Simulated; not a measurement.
Consider a periodic stack without vacuum, B Nb2O5 (1 0 0) on 4H silicon carbide (1 1 0) (film strained to the substrate, started from cuts of the bulks and a machine-learned relaxation; slabs Si36C36 and Nb16O40, both on their bulk formulas): substrate slab Si36C36, film Nb16O40, surface cells [[0, -1], [1, -1]] and [[0, -1], [2, -1]], film strained by -5.0 and +2.4 %, outermost planes CSi/CSi and O/O as cut, which need not be the usual terminations. Its start:

```xyz
128
Lattice="5.3591 0.0000 0.0434 5.3591 10.1293 0.2473 0.2207 3.0817 27.1057" Properties=species:S:1:pos:R:3 pbc="T T T"
Si     4.0517     5.5450     1.0374
Si     9.5693    10.5615     1.1363
Si     5.7931     3.0164     1.1082
Si     7.6356     8.0761     1.1223
C      4.0543     3.7116     0.9478
C      9.3479     8.7269     0.9823
C      0.5299     1.1890     0.9327
C      7.6039     6.1489     0.9606
Si     6.7191     5.5284     2.5612
Si     6.7616    10.6079     2.6419
Si     3.1909     2.9866     2.4355
Si     4.8826     8.0866     2.4907
C      6.7586     3.6491     2.5693
C      6.6895     8.6971     2.6156
C      3.1928     1.0929     2.3710
C      4.9560     6.1885     2.5202
Si     4.0435     5.4804     4.0603
Si     9.4133    10.5473     4.1858
Si     5.8205     2.9321     4.0622
Si     7.6105     8.0207     4.1449
C      4.0449     3.5839     4.0378
C      9.3947     8.6524     4.1482
C      0.4882     1.0466     3.9726
C      7.6213     6.1316     4.0995
Si     6.7116     5.4404     5.6214
Si     6.7198    10.4921     5.7436
Si     3.1369     2.8931     5.5448
Si     4.9090     7.9746     5.6538
C      6.7140     3.5452     5.6030
C      6.7037     8.5986     5.7033
C      3.1487     0.9968     5.5085
C      4.9242     6.0770     5.6215
Si     4.0201     5.3895     7.1449
Si     9.3772    10.4452     7.3035
Si     5.8014     2.8474     7.1095
Si     7.5791     7.9213     7.2488
C      4.0182     3.4934     7.1111
C      4.0123     8.5514     7.2319
C      5.8060    11.0796     7.2990
C      7.5927     6.0281     7.1873
Si     6.6797     5.3426     8.6995
Si     6.6798    10.3968     8.8405
Si     3.1108     2.8007     8.6289
Si     4.8718     7.8749     8.7934
C      1.3275     3.4444     8.6192
C      6.6651     8.5065     8.8120
C      8.4700    11.0298     8.8678
C      4.8925     5.9805     8.7204
Si     3.9848     5.2993    10.2389
Si     9.3383    10.3455    10.4115
Si     5.7737     2.7408    10.1623
Si     7.5246     7.8312    10.3661
C      3.9997     3.3969    10.1790
C      3.9590     8.4569    10.3596
C      5.7700    10.9750    10.4002
C      7.5577     5.9441    10.2548
Si     6.6434     5.2530    11.7617
Si     6.6552    10.2913    11.9436
Si     3.1262     2.7207    11.7381
Si     4.7757     7.7974    11.9592
C      1.3404     3.3599    11.6404
C      6.5963     8.3981    11.9548
C      8.4310    10.9310    11.9857
C      4.8600     5.9077    11.8216
Si     3.9080     5.1545    13.2630
Si     9.3250    10.2195    13.4930
Si     5.7529     2.8227    13.1632
Si     7.4673     7.5528    13.4140
C      4.0052     3.2925    13.2517
C      3.8458     8.3522    13.5594
C      5.7212    10.9816    13.5010
C      7.5270     5.7231    13.3030
Nb     4.6570     7.6295    15.6744
Nb     4.4315     2.3780    15.4230
Nb     3.7154     7.0824    25.8446
Nb     9.0515    12.1733    25.6820
Nb     6.3138     4.3922    25.8417
Nb     6.3881     9.6876    25.4483
Nb     7.4356     5.0583    15.4112
Nb     7.2010     9.8696    16.1970
O      7.3988     8.5635    26.9055
O      1.9177     2.7792    26.0356
O      6.4554     7.5306    14.7744
O      6.1180    10.9569    14.7996
O      4.1862     5.7406    14.8783
O      8.7164    10.8840    14.9598
O      4.2921     3.8694    26.3169
O      4.8112     8.8578    26.5338
O      3.3948     7.8724    24.0331
O      3.6058     2.8869    23.7328
O      6.2216     4.0881    23.8376
O      6.1396     8.9864    23.7708
O      2.2745     5.8308    25.9538
O      8.0989    10.5431    25.2797
O      6.1554     3.4845    14.7288
O      5.4710     9.2094    16.5106
O      8.3126     8.3680    16.3396
O      3.0053     3.4418    15.9487
O      5.1256     6.0995    25.3270
O      5.4137    11.2805    25.3774
Nb     5.9244     4.7237    22.0886
Nb     5.7832     9.9136    21.9447
Nb     2.4382     5.0533    19.0475
Nb     7.8824     9.9013    19.5452
Nb     5.1613     7.3300    19.2154
Nb     5.1287     2.4294    19.1349
Nb     3.2515     7.3541    22.1860
Nb     3.1343     2.3551    21.8763
O      6.0245     5.7576    19.9897
O      5.9569    10.8494    20.1379
O      2.3178     3.9681    21.1407
O      7.7173     9.0069    21.3390
O      4.9755     8.2404    21.2689
O      5.0187     3.2089    21.1357
O      3.3317     6.5192    19.9664
O      8.6853    11.6109    20.2073
O      7.4399     5.6653    17.2720
O      7.5391    10.8433    17.7178
O      4.8282     6.7190    17.4033
O     10.2677    12.0351    17.4602
O      6.6574     8.4152    18.9069
O      1.2921     3.3777    18.7541
O      7.0552     6.3748    22.3792
O      7.0175    11.4467    22.5502
O      4.3790     5.7652    22.3701
O      9.6749    10.8257    22.5599
O      3.9349     3.9664    18.7611
O      9.3590     9.0004    18.9768
```

The start was prepared with a machine-learned potential, and the result is one local minimum, with the in-plane cell held and forces under 0.04 eV/Å; the film can end far from its bulk form.

Computed with PBE (plane waves to 420 eV, PAW). The relaxation was run without spin polarisation. No spin–orbit coupling; PBE gaps are too small against experiment. Its k-point mesh 5×3×1, Fermi–Dirac width 0.05 eV.

**Question.** Predict the relaxed interface.

**Answer.** The period comes out as 26.86 Å. The heights between the nearest atoms of the two slabs at the two interfaces is 1.18 and 1.16 Å, the Nb–Si contacts across the interfaces within 1.22 times the sum of covalent radii comes out as 8, mean 2.89 Å and the C–Nb contacts across the interfaces within 1.22 times the sum of covalent radii is 7, mean 2.48 Å. The O–Si contacts across the interfaces within 1.22 times the sum of covalent radii is 6, mean 1.71 Å and the C–O contacts across the interfaces within 1.22 times the sum of covalent radii comes out as 2, mean 1.47 Å. With spin polarisation switched on at this geometry, the cell keeps a moment of 1.38 μB and its energy falls by 0.06 eV.
